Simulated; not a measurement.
Input:

```
CELL_PARAMETERS angstrom
      0.00000     2.91216     2.91216
      2.91216     0.00000     2.91216
      2.91216     2.91216     0.00000
ATOMIC_POSITIONS crystal
  Cd 0.00000 0.00000 0.00000
  S  0.25000 0.25000 0.25000
```

The numbers are results of HSE06, rigid bands (plane waves, PAW, scalar-relativistic), not measurements. How the cell was made: cell and atoms relaxed with PBEsol.

### Question
Predict the hole conductivity mass (n e² τ/σ) at 300 K, by direction if it differs.

### Answer
0.81 mₑ.

### Question
What conductivity effective mass do dilute electrons have at 300 K?

### Answer
0.180 mₑ.

### Question
And the band gap?

### Answer
2.18 eV at this level.

Rigid bands, one relaxation time for all states, no polarons. Spin-orbit coupling is left out; where it splits the top of the valence band it changes the hole mass and lowers the gap by about a third of the splitting. Geometry: cell and atoms relaxed with PBEsol.

CdS (F-43m) is not the form stable at room temperature and pressure; it is a metastable, high-pressure, high- or low-temperature or hypothetical form.
